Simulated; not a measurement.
GaP (R3m), r2SCAN with spin-orbit coupling, rigid bands: Condition of this run: biaxial stress in (111) of -5.6 GPa (compression positive) (the target of the relaxation). band gap 1.25 eV, N_c = 4.34e18 cm⁻³ and N_v = 7.35e18 cm⁻³ at 300 K, direction-averaged conductivity masses of 0.199 mₑ (electrons) and 0.314 mₑ (holes). Take k_BT = 0.02585 eV.

**Question.** Find the intrinsic carrier density and the intrinsic Fermi level.

**Answer.** n_i = √(N_c N_v) exp(−E_g/2k_BT) = 5.65e18 × exp(−24.18) = 1.8e8 cm⁻³. The level lies (k_BT/2) ln(N_v/N_c) = 7 meV from mid-gap (positive towards the conduction band). Each 0.1 eV added to the gap lowers n_i by a factor of 6.9.

**Question.** What built-in voltage has an abrupt junction with N_A = 1e16 and N_D = 1e17 cm⁻³, all dopants ionised?

**Answer.** V_bi = E_g/e − (k_BT/e) ln(N_c N_v/(N_A N_D)) = 1.25 − 0.02585 × 10.37 = 0.98 V. It follows the computed gap one for one.

Rigid, parabolic bands with the computed gap; masses take one relaxation time for all states. Geometry: cell and atoms relaxed with PBEsol.
